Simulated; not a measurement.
zinc blende BeS, (001) cell, strained to InN (held in plane at the lattice of InN): strain +3.55 and +3.55 % in plane, -2.80 % along the normal after relaxing.

```yaml
crystal:
  lattice:
    - [3.57021, 0.00000, 0.00000]
    - [0.00000, 3.57021, 0.00000]
    - [0.00000, 0.00000, 4.73930]
  atoms:
    - { symbol: Be, position: [0.00000, 0.00000, 0.00000] }
    - { symbol: S, position: [0.50000, 0.00000, 0.25000] }
    - { symbol: Be, position: [0.50000, 0.50000, 0.50000] }
    - { symbol: S, position: [0.00000, 0.50000, 0.75000] }
```

Values marked by level come from PBE (plane waves to 420 eV, PAW); HSE06 (plane waves to 420 eV, PAW). Geometries and values that name no level are of the first. Scalar-relativistic, without spin–orbit coupling; PBE gaps are too small against experiment. Its k-point mesh 9×9×7, Fermi–Dirac width 0.01 eV. HSE06 ran on meshes of its own (6×6×4); its edges and gaps are taken over the mesh and over extra points off it, mostly where PBE has its edges.

All levels ran on one geometry.

| level | mesh | gap (eV) | valence edge over the mean potential (eV) | conduction edge (eV) |
|---|---|---|---|---|
| PBE | 9×9×7 | 2.76 | 2.54 | 5.30 |
| HSE06 | 6×6×4 | [?] | [?] | [?] |

Fill in the missing entries.


- HSE06, gap (eV): 3.70
- HSE06, valence edge over the mean potential (eV): 1.89
- HSE06, conduction edge (eV): 5.59
